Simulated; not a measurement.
# Si (P6₃/mmc, No. 194, 4 atoms in the cell; start mp-165; another form than the element's usual one): smallest direct gap on the k points sampled by level of theory

No measured value is used here.

| level (code) | value (eV) |
|---|---|
| LDA | 0.94 |
| PBEsol | [?] |
| r²SCAN | [?] |
| HSE06 | 1.70 |
| PBE0 | 2.34 |
| r²SCAN0 | 2.50 |
| G0W0@HSE06 | 1.95 |
| G0W0@PBEsol | 1.63 |

Problem. Some entries are withheld; supply them.

Solution. 
- PBEsol, value (eV): 0.97
- r²SCAN, value (eV): 1.37

At these levels the smallest gap is indirect and lower: LDA 0.31, PBEsol 0.30, r²SCAN 0.59, HSE06 0.95, PBE0 1.60, r²SCAN0 1.67, G0W0@HSE06 1.22, G0W0@PBEsol 0.95 eV. Computed values are for a static lattice.  G0W0@HSE06: GW on a hybrid start was not checked against another program. Values are at the PBEsol cell. Cutoffs and k meshes differ between the levels. The program's density-functional and Hartree–Fock values are scalar-relativistic unless marked +SOC, with PAW data made under PBE.

A start named mp-… is a Materials Project structure, which need not be a measured phase.
